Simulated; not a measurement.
A computed series for ZnCo3C: pressure series

Consider ZnCo$_{3}$C in the anti-perovskite structure (space group Pm-3m, No. 221; a = 3.684 Å; ferromagnetic; a cell from a computed database, its experimental status unchecked).

Cell and atoms are relaxed at each pressure.

Method: PBEsol, PAW, cutoff 420 eV, spin-orbit coupling left out.

Notes on the quantities. enthalpy: H = E + PV relative to the base's energy.

| variant | volume per atom | enthalpy |
|---|---|---|
| base | 10.00 Å³ | – |
| pressure −2 GPa | 10.08 Å³ | -0.13 eV/atom |
| pressure −1 GPa | 10.04 Å³ | -0.06 eV/atom |
| pressure 0.3 GPa | 9.99 Å³ | +0.02 eV/atom |
| pressure 0.7 GPa | 9.97 Å³ | +0.04 eV/atom |
| pressure 1.5 GPa | 9.94 Å³ | +0.09 eV/atom |
| pressure 3 GPa | 9.88 Å³ | +0.19 eV/atom |
| pressure 5 GPa | 9.81 Å³ | +0.31 eV/atom |
| pressure 7.5 GPa | 9.72 Å³ | +0.46 eV/atom |
| pressure 10 GPa | 9.63 Å³ | +0.61 eV/atom |

The magnetic state is the one reached from the starting moments; the real material's order can differ, and small cells can't hold many antiferromagnetic ones. Load acts through the strain it causes; cell and atoms are relaxed under it. No phonon test of stability was made. Competing high-pressure phases were not computed.
